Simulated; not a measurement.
Band structure of a (100) slab of Li3Bi (cut from a parent of space group no. 225; 8 atoms in the cell).

```
CELL_PARAMETERS angstrom
      4.73124     0.00000     0.00000
     -4.73124     4.73124     0.00000
      0.00000     0.00000    15.01830
ATOMIC_POSITIONS crystal
  Bi 0.00000 0.00000 0.66707
  Bi 0.00000 0.50000 0.44431
  Li 0.50000 0.00000 0.33293
  Li 0.50000 0.50000 0.33293
  Li 0.00000 0.00000 0.44431
  Li 0.50000 0.50000 0.55569
  Li 0.50000 0.00000 0.55569
  Li 0.00000 0.50000 0.66707
```

Method: PBE, PAW files (plane waves).

Settings: basis.ecutwfc = 420 eV; kpoints.mp_grid.grid = 8 8 1; hamiltonian.xc = pbe; hamiltonian.pseudopotentials = {kind: paw} (the program's default PAW files); scf.occupations.method = gaussian; scf.occupations.width = 0.272 eV; kpoints.band_path.path = [[0.5, 0.0, 0.0], [0.0, 0.0, 0.0], [0.0, 0.5, 0.0], [0.5, 0.0, 0.0]]; kpoints.band_path.npoints = 8.

The starting cell comes from a database of computed structures (which also holds hypothetical and non-ambient phases and stackings), without a prior relaxation at this level. The slab is cut from that crystal, and its faces are unrelaxed. Spin-orbit coupling is off. The two faces of this cut differ, and no dipole correction was used.

Levels in eV from the Fermi level, bands 21 to 28:
```tsv
point	21	22	23	24	25	26	27	28
M	-2.21	-1.72	-1.72	-1.14	-0.28	1.63	2.41	2.41
Γ	-1.65	-1.05	-0.04	-0.04	0.34	1.13	2.07	2.82
X	-1.38	-0.83	-0.83	0.26	0.55	1.56	1.87	2.56
```

Bands cross the Fermi level along this path, so the cell is metallic at this level.

Keys are those of the program.
